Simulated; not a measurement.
The reference is MoTe$_{2}$ in the 2H-MoS2 type structure (space group P6_3/mmc, No. 194; a = 3.497 Å, c = 13.697 Å; layered, stacked along the Cartesian z axis).

Level of theory: PBE-D3(BJ), PAW, cutoff 420 eV, without spin-orbit coupling, earlier PAW set.

Perturbation: a free-standing slab of 1 layer (3 atoms, 3 a layer) is cut normal to the stacking axis, with 15 Å of vacuum and the in-plane cell relaxed.

Problem. Predict the new gap character, excess energy per area of both faces and electron mass.

Solution. The gap character comes out as direct at K; the excess energy per area of both faces (slab less bulk energy over the cell's area: twice a surface energy) comes out as 0.60 J/m²; the electron mass (in plane) amounts to 0.60 mₑ (at K).

Slab and bulk use different k-meshes, which limits the precision of the excess energy. Spin-orbit coupling, missing from the scalar runs, can matter with Te. Effective masses come from finite differences of ±0.01 Å⁻¹. Stability against distortions was not tested. The program warned that a D3 coordination switch lies within reach, so dispersion energies are less smooth here. Labels are those of the standard path for the cell's own space group.
